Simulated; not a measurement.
Results of revPBE (PAW) for antiferromagnetic (type II) rock-salt FeO.

The input as run:

Input:
```yaml
crystal:
  lattice:
    - [4.5016468743, 2.4689174157, 2.4689174157]
    - [2.4689174157, 4.5016468743, 2.4689174157]
    - [2.4689174157, 2.4689174157, 4.5016468743]
  atoms:
    - { symbol: Fe, position: [0.0, 0.0, 0.0], spin: 4.0 }
    - { symbol: Fe, position: [0.5, 0.5, 0.5], spin: -4.0 }
    - { symbol: O, position: [0.2499999938, 0.2499999938, 0.2499999938], spin: 0.0 }
    - { symbol: O, position: [0.7500000062, 0.7500000062, 0.7500000062], spin: 0.0 }
basis:
  ecutwfc: 520
  ecutrho_ratio: 4
  xc_grid: 2
kpoints:
  mp_grid: { grid: [14, 14, 14] }
hamiltonian:
  xc: revpbe
  dispersion: none
  pseudopotentials: { kind: paw }
scf:
  occupations: { method: fermi_dirac, width: 0.01 }
output:
  forces: true
  stress: true
  eigenvalues: true
magnetization:
  spin_polarized: true
relax:
  f_tol: 0.004
  escape_saddle: false
  max_steps: 80
  cell: { stress_tol: 0.02, fix: [volume] }
```

Excerpt of the program's output:

```
Relaxation: its limit of steps is 80 (relax.max_steps)
Crystal: 4 atoms, lattice volume = 39.004 Å³
Basis set: ecut = 520 eV, 1059 PW (Γ), FFT grids on a1−a3, a2−a3, a3, exchange–correlation on 48×48×90 points (8 copies of the dense FFT grid, shifted against one another)
Bands: 32, of which v1, the nominal top of the filled ones, is band 22 counted from 1 (21 counted from 0)
Symmetry: 12 space group operations
Space group: R-3m (ITA 166), of the structure as read, at distance tolerance 3.4e-5 Å
k-points: 288 of 2744
Initial density: superposition of atomic densities (chi_scale 0.1, normalization cell, long waves kept (reshape's long-wave potential 0.00 eV rms))
Functional: x = revpbe(κ = 1.245, μ = 0.2195149727645171), c = pbe(β = 0.06672455060314922)
spin=Collinear: Kerker preconditioning applied to the charge; magnetization (m = ρ↑ − ρ↓) channel mixes plain (no charge-response kernel on spin).
SCF 1 converged in 13 iterations: F = -10103.719412 eV  dr2 = 5.76e-8
Crystal: 4 atoms, lattice volume = 39.004 Å³
Basis set: ecut = 520 eV, 1071 PW (Γ), FFT grids on a1−a3, a2−a3, a3, exchange–correlation on 48×48×90 points (8 copies of the dense FFT grid, shifted against one another)
Initial density: handed on by an earlier stage of this run
SCF 2 converged in 6 iterations: F = -10103.719976 eV  dr2 = 1.09e-8
Crystal: 4 atoms, lattice volume = 39.004 Å³
SCF 3 converged in 6 iterations: F = -10103.720062 eV  dr2 = 1.46e-8
Crystal: 4 atoms, lattice volume = 39.004 Å³
SCF 4 converged in 11 iterations: F = -10103.720075 eV  dr2 = 2.23e-12
SCF converged after 11 iterations
Magnetization: 0.0000 μB (22.0000 up, 22.0000 down)
Free energy (F): -10103.720075 eV
Internal energy: -10103.719236 eV  (E = F + TS)
E sigma→0 (E₀):  -10103.719655 eV
Fermi energy:    14.980836 eV
--- Forces (eV/Å), atoms counted from 1 ---
  atom   1  Fe     0.00000000     0.00000000     0.00000000
  atom   2  Fe    -0.00000000     0.00000000    -0.00000000
  atom   3  O     -0.00000049    -0.00000049    -0.00000049
  atom   4  O      0.00000049     0.00000049     0.00000049
--- Stress (GPa, compression-positive) ---
        3.347580      -0.001967      -0.001967
       -0.001967       3.347580      -0.001967
       -0.001967      -0.001967       3.347580
  P = ⅓ Tr σ = 3.3476 GPa (33.476 kbar)
```

The cell is one volume of an energy–volume scan, off the minimum.

The PAW data were made under PBE.

Note: the gap of the solid is closed in this run. Note: the run finds no gap at this volume, although the solid has one.
